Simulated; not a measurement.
The slab is Si(111) 1x1 surface, 6 top atoms, 3 bilayers, bottom bilayer H-capped and fixed, every top atom capped by H; cell 11.5 x 6.6 Å; two neighbouring H replaced by SH; about 7 Å thick over the host's atoms, 18 atoms held. Calculation: PBE-D3(BJ) (plane waves to 420 eV, PAW). Sampling: 1x2x1 k points. The slab states were run without spin polarisation. Results hold for this slab, coverage and mesh. No zero-point or entropy terms are included. Each state was relaxed from one prepared geometry.

End state of this step: TMG, bound to one S-H group, takes the H of a neighbouring group, which it binds too. Atoms near the product:

```
atom     x (Å)  y (Å)   z (Å)
------  ------  -----  ------
Si(0)    0.030  6.677   9.523
H(14)    0.055  6.709  11.021
Si(30)  -3.830  6.675   9.505
H(44)   -3.871  6.662  11.011
H(45)   -1.941  3.343  11.033
H(47)   -5.163  4.509  11.808
S(48)    1.804  2.980  11.676
H(49)   -0.605  4.771  12.825
Ga(a0)   3.568  3.741  12.972
C(a1)    3.679  5.679  13.311
H(a2)    4.642  6.098  12.996
H(a3)    2.875  6.236  12.818
H(a4)    3.588  5.815  14.398
C(a5)    3.881  2.425  14.407
H(a6)    2.932  2.217  14.920
H(a7)    4.270  1.480  14.018
H(a8)    4.591  2.838  15.135
C(a9)   -1.409  5.364  13.275
H(a10)  -2.069  5.741  12.485
H(a11)  -0.980  6.212  13.820
H(a12)  -1.987  4.737  13.964
```

Q: What energy does it take to move CH4 into the gas, one a cell, with the surface relaxed behind it, and what are its closest contacts before it leaves?

A: 0.17 eV. Its closest contacts to the rest of the cell: H(a10)...H(44) 2.50 Å, H(49)...H(45) 2.65 Å, H(49)...H(14) 2.73 Å.

Here TMG is trimethylgallium.
